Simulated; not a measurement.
The parent structure is BAs in the zinc blende structure (space group F-43m, No. 216; a = 4.809 Å). Axes: x, y, z lie along the cube axes.

Method: PBE, spin-orbit coupling left out.

Now apply this change: uniaxial strain ε_zz = −3.00 %, all other strain components held at zero; the atoms relax in the strained cell.

Task: Predict the stress tensor and what it implies for the stiffness.

Result: Stress of the strained cell less that of the base (GPa, compression positive):
```
   2.23    0.00    0.00
   0.00    2.23    0.00
   0.00    0.00    8.30
```

Then −Δσ_ii/ε with ε = -0.0300 gives secant stiffness values (nonlinear terms included at this strain): C33 ≈ 277 GPa, C13 ≈ 74 GPa and C23 ≈ 74 GPa.

As a check, the harmonic strain energy −½ V₀ Δσ:ε is 11 meV/atom; the computed energy rise is 11 meV/atom.

Whether these cells are dynamically stable was not tested.
